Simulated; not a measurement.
Here is the system:

Host crystal: rock-salt TiN, a metal or without a clear band gap (PBE).

End structure of Sc on the 1x1 (100) surface of rock-salt TiN (cut with top plane N + Ti), one in a 2x1 cell, started at the site 'bridge N-Ti (span 2.1 Å)':

```
CELL_PARAMETERS angstrom
      6.00603     0.00000     0.00000
      0.00000     3.00301     0.00000
      0.00000     0.00000    25.50000
ATOMIC_POSITIONS crystal
  N  0.00000 0.00000 0.37332
  N  0.50000 0.00000 0.37332
  Ti 0.25000 0.50000 0.37990
  Ti 0.75000 0.50000 0.37990
  N  0.25000 0.50000 0.45741
  N  0.75000 0.50000 0.45741
  Ti 0.00000 0.00000 0.45964
  Ti 0.50000 0.00000 0.45964
  N  0.99994 0.99974 0.54263
  N  0.49971 0.99973 0.54266
  Ti 0.24985 0.49972 0.54425
  Ti 0.74981 0.49976 0.53952
  N  0.24967 0.49956 0.62703
  N  0.74972 0.49958 0.62609
  Ti 0.98929 0.99958 0.62230
  Ti 0.51012 0.99958 0.62235
  Sc 0.24902 0.49939 0.70846
```

Set-up: 17 atoms, 6.5 Å thick at the start under the adsorbate (thin: gaps and levels are the slab's own); mesh 5x10x1; 0.1 eV smearing; dipole correction on; 8 atoms held, the rest relaxed; no symmetry held; no spin, no spin-orbit, no U, no dispersion correction. At the end it is bonded to N + 4 Ti. In PBE it is, or lies within 0.03 eV of, the lowest of the starts that converged.

A negative adsorption energy means that the adsorbate is more stable on the surface than in its reference.

### Question
Give the change of the work function at the level PBE run with an electronic-structure code.

### Answer
-0.062 eV

### Question
What work function of the top face does PBE give?

### Answer
2.76 eV

### Question
What is the computed change of the step from the bottom to the top vacuum level, against the clean slab (PBE)?

### Answer
-0.12 eV. On a thick, converged slab this would equal the change of the work function. Here the work function of the held bottom face also shifts (up, to 2.88 eV), by about as much as that of the top face falls, so both changes are rough and belong to this thin slab and mesh.

### Question
Give the adsorption energy against an atom of hcp Sc at the level PBE.

### Answer
0.73 eV
